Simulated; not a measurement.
An input (DFT with PBEsol, PAW potentials and a 420 eV plane-wave cutoff, no SOC, earlier PAW set):

Input:
```yaml
crystal:
  lattice:
    - [3.7780181966, 0, 0]
    - [0, 3.7780181966, 0]
    - [0, 0, 3.990259804]
  atoms:
    - { symbol: Pb, position: [0, 0, 0] }
    - { symbol: Ti, position: [0.5, 0.5, 0.5] }
    - { symbol: O, position: [0, 0.5, 0.5] }
    - { symbol: O, position: [0.5, 0.5, 0] }
    - { symbol: O, position: [0.5, 0, 0.5] }
basis: { ecutwfc: 420, ecutrho_ratio: 4, xc_grid: 2, fft_grid_basis: typed }
kpoints: { mp_grid: { grid: [9, 9, 9] } }
hamiltonian:
  xc: pbesol
  dispersion: none
  pseudopotentials: { paw: { folder: ./paw }, kind: paw }
scf: { occupations: { method: fermi_dirac, width: 0.05 } }
relax: { f_tol: 0.005, max_steps: 50, cell: { stress_tol: 0.01, fix: [a, b, gamma] } }
output: { forces: true, stress: true }
checkpoint: { write: state.ck, write_every: 1000 }
```

Q: Which symmetry and how many k-points will the program report, and about how many plane waves at Γ?

A: Space group P4/mmm (ITA 123) with 16 operations, k-points 75 of 729, and 1101 plane waves at Γ.

Q: And the final pressure?

A: 10.11 GPa (compression positive).

The cells carry an imposed strain or load. Stability against distortions was not tested. The final runs are not spin-polarised. The cell was made from PbTiO₃ in the cubic perovskite structure (space group Pm-3m, No. 221) by this change: biaxial strain −3.61 %, plane normal [001], relaxed out of plane. Many cubic perovskites are stable only at high temperature; tilts and polar distortions were not tested. This is not the structure that PbTiO3 has at room temperature and ambient pressure.
